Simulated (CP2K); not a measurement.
**Refining one setting for MoW₃Se₄S₄ (P3m1, 12 atoms in the cell)**

```cif
data_MoS4Se4W3
_chemical_formula_sum 'Mo1 W3 Se4 S4'
_space_group_name_H-M_alt 'P3m1'
_space_group_IT_number 156
_space_group_name_Hall 'P 3 -2"'
_cell_length_a 3.25709
_cell_length_b 3.25709
_cell_length_c 36.94140
_cell_angle_alpha 90.000
_cell_angle_beta 90.000
_cell_angle_gamma 120.000
loop_
_atom_site_label
_atom_site_type_symbol
_atom_site_symmetry_multiplicity
_atom_site_Wyckoff_symbol
_atom_site_fract_x
_atom_site_fract_y
_atom_site_fract_z
_atom_site_occupancy
Mo1 Mo 1 a 0.00000 0.00000 0.09391 1
W1 W 1 a 0.00000 0.00000 0.46972 1
W2 W 1 b 0.33333 0.66667 0.28176 1
W3 W 1 b 0.33333 0.66667 0.65757 1
Se1 Se 1 a 0.00000 0.00000 0.32797 1
Se2 Se 1 b 0.33333 0.66667 0.42347 1
Se3 Se 1 b 0.33333 0.66667 0.51591 1
Se4 Se 1 a 0.00000 0.00000 0.23551 1
S1 S 1 a 0.00000 0.00000 0.69952 1
S2 S 1 b 0.33333 0.66667 0.05216 1
S3 S 1 b 0.33333 0.66667 0.13566 1
S4 S 1 a 0.00000 0.00000 0.61559 1
```

Computed with LDA (Pade form), GPW, DZVP-MOLOPT-SR-GTH basis, GTH-PADE potentials (GTH_POTENTIALS) (CP2K).

The starting cell comes from a database of computed structures (which also holds hypothetical and non-ambient phases and stackings), without a prior relaxation at this level. Spin-orbit coupling is off. Values carry the incompleteness of an atom-centred basis. The cell is a stack of four layers with vacuum above it, so the pressure is averaged over the vacuum too and doesn't measure the distance from an equilibrium volume. The gaps are not converged in the mesh: run 3 gives a smaller one than the denser meshes, which miss the k-points that set it.

Held fixed: CUTOFF = 500 Ry; REL_CUTOFF = 40 Ry; XC_FUNCTIONAL = PADE; Mo/BASIS_SET = DZVP-MOLOPT-SR-GTH; Mo/POTENTIAL = GTH-PADE-q14; W/BASIS_SET = DZVP-MOLOPT-SR-GTH; W/POTENTIAL = GTH-PADE-q14; Se/BASIS_SET = DZVP-MOLOPT-SR-GTH; Se/POTENTIAL = GTH-PADE-q6; S/BASIS_SET = DZVP-MOLOPT-SR-GTH; S/POTENTIAL = GTH-PADE-q6; METHOD = GPW; EPS_DEFAULT = 1e-11; NGRIDS = 5; SCF_GUESS = ATOMIC; EPS_SCF = 1e-07; MAX_SCF = 100; ADDED_MOS = 17; MIXING/METHOD = BROYDEN_MIXING.

One setting was refined from run 1 to run 7; energies are per atom, relative to the last run.

```json
[
 {"run": "1", "ΔF (meV/atom)": "3129.9", "pressure (GPa)": "5.94", "largest force (eV/Å)": "3.223", "gap on the mesh (eV)": "1.459", "k-points": "1", "iterations": "59"},
 {"run": "2", "ΔF (meV/atom)": "392.4", "pressure (GPa)": "-5.44", "largest force (eV/Å)": "0.642", "gap on the mesh (eV)": "0.657", "k-points": "4", "iterations": "39"},
 {"run": "3", "ΔF (meV/atom)": "13.3", "pressure (GPa)": "-6.38", "largest force (eV/Å)": "0.996", "gap on the mesh (eV)": "0.200", "k-points": "5", "iterations": "39"},
 {"run": "4", "ΔF (meV/atom)": "-11.7", "pressure (GPa)": "-7.07", "largest force (eV/Å)": "0.883", "gap on the mesh (eV)": "1.016", "k-points": "10", "iterations": "39"},
 {"run": "5", "ΔF (meV/atom)": "0.31", "pressure (GPa)": "-6.71", "largest force (eV/Å)": "0.771", "gap on the mesh (eV)": "0.835", "k-points": "13", "iterations": "39"},
 {"run": "6", "ΔF (meV/atom)": "-0.38", "pressure (GPa)": "-6.78", "largest force (eV/Å)": "0.769", "gap on the mesh (eV)": "0.756", "k-points": "25", "iterations": "39"},
 {"run": "7", "ΔF (meV/atom)": "0.00", "pressure (GPa)": "-6.79", "largest force (eV/Å)": "0.769", "gap on the mesh (eV)": "0.661", "k-points": "34", "iterations": "39"}
]
```

Q: The k-point mesh was refined. Which meshes fit the numbers of k-points in the table?

A: One answer among several that fit: KPOINTS/SCHEME, over default, MONKHORST-PACK 2 2 1, MONKHORST-PACK 3 3 1, MONKHORST-PACK 4 4 1, MONKHORST-PACK 5 5 1, MONKHORST-PACK 7 7 1, MONKHORST-PACK 8 8 1 (with GAMMA_CENTERED moved along).
